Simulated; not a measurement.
```
Cd3HgTe4
1.0
    0.00144     6.62736     6.62517
    6.62736     0.00144     6.62517
    6.62880     6.62880     0.00000
Hg Cd Te
2 6 8
Direct
  0.99995   0.99995   0.00005
  0.99995   0.99995   0.50005
  0.99942   0.50063   0.99998
  0.99942   0.50063   0.49998
  0.50063   0.99942   0.99998
  0.50063   0.99942   0.49998
  0.50023   0.50023   0.99977
  0.50023   0.50023   0.49977
  0.12586   0.12586   0.12414
  0.12586   0.12586   0.62414
  0.12541   0.62361   0.12549
  0.12541   0.62361   0.62549
  0.62361   0.12541   0.12549
  0.62361   0.12541   0.62549
  0.62488   0.62488   0.12512
  0.62488   0.62488   0.62512
```

The mixing enthalpy is taken against the end members in the zinc blende type, relaxed in the same cell and mesh.

The numbers are results of PBE (plane waves to 420 eV, PAW), not measurements. Spin–orbit coupling is left out; with elements this heavy it can move edges by tenths of an eV. Its k-point mesh 4×4×4, Fermi–Dirac width 0.01 eV.

Question: Give the composition and order of this alloy cell, and its volume, bond lengths, mixing enthalpy and gap.

Answer: A 16-atom cell of (Cd,Hg)Te started in the zinc blende structure, site fractions Cd 0.750, Hg 0.250, short-range order -0.11 in the first shell of the mixed sites (0 is random, a negative value favours unlike neighbours), space group Amm2 at the end, an ordered arrangement that its symmetry holds.
The volume per atom comes out as 36.37 Å³, the Cd–Te bonds is 2.867 Å on average, from 2.865 to 2.868 (24) and the Hg–Te bonds comes out as 2.878 Å on average, from 2.877 to 2.879 (8). The mixing enthalpy per site of the mixed sublattice comes out as 5 meV and the departure of the mean lattice parameter from Vegard's line is under 0.15 %, inside the noise of the relaxations. The PBE gap over the mesh and listed points off it comes out as 0.12 eV.
